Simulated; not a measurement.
Unnamed-code run on MnFeSi₄ (P4/mmm, 6 atoms in the cell): self-consistent single point.

Method of the run: LDA (PW92), PAW files made with PBE (plane waves; the unnamed code).

```xyz
6
Lattice="2.7295 0.0000 0.0000 0.0000 2.7295 0.0000 0.0000 0.0000 10.2855" Properties=species:S:1:pos:R:3 pbc="T T T"
Mn     0.0000     0.0000     5.1427
Fe     0.0000     0.0000     0.0000
Si     1.3647     1.3647     3.7494
Si     1.3647     1.3647     6.5361
Si     1.3647     1.3647     8.8902
Si     1.3647     1.3647     1.3953
```
Moments meant for the start (each program seeds them in its own way; μB, in the order of the atoms Mn Fe Si Si Si Si): 4.0 0.0 0.0 0.0 0.0 0.0.

Reference input (self-consistent single point, DFT, PBEsol, plane waves, PAW files made with PBE): kpoints.mp_grid.grid = 7 7 2; hamiltonian.xc = pbesol; hamiltonian.pseudopotentials = {kind: paw} (the program's default PAW files); magnetization.spin_polarized = true; scf.occupations.method = fermi_dirac; scf.occupations.width = 0.0073 Ry. This run's input differs from it in these lines:

Unnamed-code input:
```diff
@@ -15,3 +15,3 @@
 hamiltonian:
-  xc: pbesol
+  xc: lda
   pseudopotentials: { paw: { folder: ./paw }, kind: paw }
```

Output, abridged:

```
SCF iter   1: F=—  HF=-10698.173165 eV  |F-HF|=—  |Δ(HF+E_count)|=         —  Δρ=1.52e-1 (↑1.52e-1 ↓1.23e-1)  dr2=4.43e0  dr2_m=1.23e1  M=0.561 μB ∫|m|=0.813 μB  β_m=0.30  ethr=3.10e-3  ⟨swp⟩=7.4  Hψ=5999  notcnv=0
Mixer restart at iter 1: flushing history
all-band conjugate gradients solve this SCF's bands
preconditioner: auto → Kerker (q_TF=auto, 2.515 Å⁻¹)
spin=Collinear: Kerker preconditioning applied to the charge; magnetization (m = ρ↑ − ρ↓) channel mixes plain (no charge-response kernel on spin).
   [... lines left out ...]
SCF iter  17: F=-10698.737041 eV  HF=-10698.737041 eV  |F-HF|=2.95e-9  |Δ(HF+E_count)|=   2.06e-8  Δρ=1.20e-6 (↑1.01e-6 ↓1.20e-6)  dr2=3.11e-9  dr2_m=2.06e-10  M=-0.000 μB ∫|m|=0.000 μB  β_m=0.89  ethr=1.27e-9  ⟨swp⟩=2.0  Hψ=1496  notcnv=0  defer=32
SCF iter  18: F=-10698.737041 eV  HF=-10698.737041 eV  |F-HF|=3.27e-9  |Δ(HF+E_count)|=  6.44e-10  Δρ=1.10e-6 (↑1.10e-6 ↓6.59e-7)  dr2=3.49e-9  dr2_m=4.10e-11  M=-0.000 μB ∫|m|=0.000 μB  ethr=6.63e-12  ⟨swp⟩=5.3  Hψ=4160  notcnv=0
SCF 1 converged in 18 iterations: F = -10698.737041 eV  dr2 = 3.49e-9
Crystal: 6 atoms, lattice volume = 76.627 Å³
Starting moments: Σ|m| = 9 μB on 2 of 6 sites
SCF iter   1: F=—  HF=-10697.068264 eV  |F-HF|=—  |Δ(HF+E_count)|=         —  Δρ=1.80e-1 (↑1.10e-1 ↓1.80e-1)  dr2=1.45e1  dr2_m=1.43e1  M=3.488 μB ∫|m|=4.258 μB  β_m=0.30  ethr=3.10e-3  ⟨swp⟩=7.5  Hψ=5878  notcnv=0
preconditioner: auto → Kerker (q_TF=auto, 2.515 Å⁻¹)
spin=Collinear: Kerker preconditioning applied to the charge; magnetization (m = ρ↑ − ρ↓) channel mixes plain (no charge-response kernel on spin).
   [... lines left out ...]
spin-set hold released at iteration 12 (site moments contracting)
iter 34 did not close the SCF: its close was put off for a magnetic moment that had not settled (scf_convergence_deferred on its scf_iter line)
WARN: the starting moments were not kept: the SCF closed with an absolute magnetisation of 7.7e-5 μB, where they sum to 4 μB in size (1 site) …
Absolute magnetization: 0.0001 μB (∫|ρ↑−ρ↓|, with the PAW one-centre terms)
Free energy (F): -10698.737041 eV
Fermi energy:    13.205958 eV
   [... lines left out ...]
  atom   6  Si     0.00000000     0.00000000    -0.31033271
--- Stress (GPa, compression-positive) ---
       -8.927299       0.000000       0.000000
        0.000000      -8.927299       0.000000
        0.000000       0.000000      -9.417786
  P = ⅓ Tr σ = -9.0908 GPa (-90.908 kbar)
  The stress holds the Pulay correction. Without it, at fixed plane waves, as pw.x and ABINIT print it: P = -9.1692 GPa
```

The run converged, with 54 iterations in all over 2 SCF loops. Against the reference run the pressure goes from -5.09 to -9.09 GPa, the largest force goes from 0.208 to 0.392 eV/Å and the size of the net moment goes from 0.04 to 0.00 μB/atom. The full log also holds: “iter 34 did not close the SCF: its close was put off for a magnetic moment that had not settled (scf_convergence_deferred on its scf_iter line)”.

The starting cell comes from a database of computed structures (which also holds hypothetical and non-ambient phases and stackings), without a prior relaxation at this level. The starting moments vanished: the run ended non-magnetic, which need not be the lowest state. The program warned that a starting moment was not kept. With a pressure of about -9 GPa the cell is away from its equilibrium volume at this level. The unnamed code's pressure includes its estimate of the finite-basis (Pulay) stress.
